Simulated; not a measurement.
# BaS: response to strain

Consider BaS in the rock salt structure (space group Fm-3m, No. 225; a = 6.429 Å). Axes: x, y, z lie along the cube axes.

Strains are applied to the cell and any free atomic positions relax; under biaxial strain the out-of-plane vector relaxes too.

Level of theory: PBE, no SOC.

```json
[
 {"case": "base", "ratio −ε⊥/ε∥": "–", "shortest interatomic distance": "3.214 Å", "electron mass": "1.3 mₑ along k, 0.34 mₑ across (at X)"},
 {"case": "biaxial strain −2.50 %, plane normal [111], relaxed out of plane", "ratio −ε⊥/ε∥": "0.86", "shortest interatomic distance": "___", "electron mass": "–"},
 {"case": "biaxial strain −2.08 %, plane normal [111], relaxed out of plane", "ratio −ε⊥/ε∥": "0.86", "shortest interatomic distance": "3.190 Å", "electron mass": "1.3 mₑ along k, 0.33 mₑ across (at X)"},
 {"case": "biaxial strain −1.67 %, plane normal [111], relaxed out of plane", "ratio −ε⊥/ε∥": "0.86", "shortest interatomic distance": "3.194 Å", "electron mass": "1.3 mₑ along k, 0.33 mₑ across (at X)"},
 {"case": "biaxial strain −0.83 %, plane normal [111], relaxed out of plane", "ratio −ε⊥/ε∥": "0.86", "shortest interatomic distance": "3.204 Å", "electron mass": "1.3 mₑ along k, 0.34 mₑ across (at X)"},
 {"case": "biaxial strain −0.42 %, plane normal [111], relaxed out of plane", "ratio −ε⊥/ε∥": "–", "shortest interatomic distance": "3.209 Å", "electron mass": "1.3 mₑ along k, 0.34 mₑ across (at X)"},
 {"case": "biaxial strain +0.83 %, plane normal [111], relaxed out of plane", "ratio −ε⊥/ε∥": "0.89", "shortest interatomic distance": "3.224 Å", "electron mass": "1.3 mₑ along k, 0.34 mₑ across (at X)"},
 {"case": "biaxial strain +1.25 %, plane normal [111], relaxed out of plane", "ratio −ε⊥/ε∥": "___", "shortest interatomic distance": "3.230 Å", "electron mass": "1.3 mₑ along k, 0.34 mₑ across (at X)"},
 {"case": "biaxial strain +1.67 %, plane normal [111], relaxed out of plane", "ratio −ε⊥/ε∥": "0.89", "shortest interatomic distance": "3.235 Å", "electron mass": "1.3 mₑ along k, 0.34 mₑ across (at X)"},
 {"case": "biaxial strain +2.08 %, plane normal [111], relaxed out of plane", "ratio −ε⊥/ε∥": "0.90", "shortest interatomic distance": "3.240 Å", "electron mass": "1.3 mₑ along k, 0.35 mₑ across (at X)"}
]
```

Task: Complete the table.

Result: 
- biaxial strain −2.50 %, plane normal [111], relaxed out of plane, shortest interatomic distance: 3.185 Å
- biaxial strain +1.25 %, plane normal [111], relaxed out of plane, ratio −ε⊥/ε∥: 0.88

The levels and masses belong to the bands next to the band gap. Masses are band curvatures over ±0.01 Å⁻¹ around the edge. Along k means along the line from Γ to the band edge. The ratios scatter by about 0.01 with the tolerance of the cell relaxation, so the slight dip at +1.25 % is not a physical trend. Whether these cells are dynamically stable was not tested.
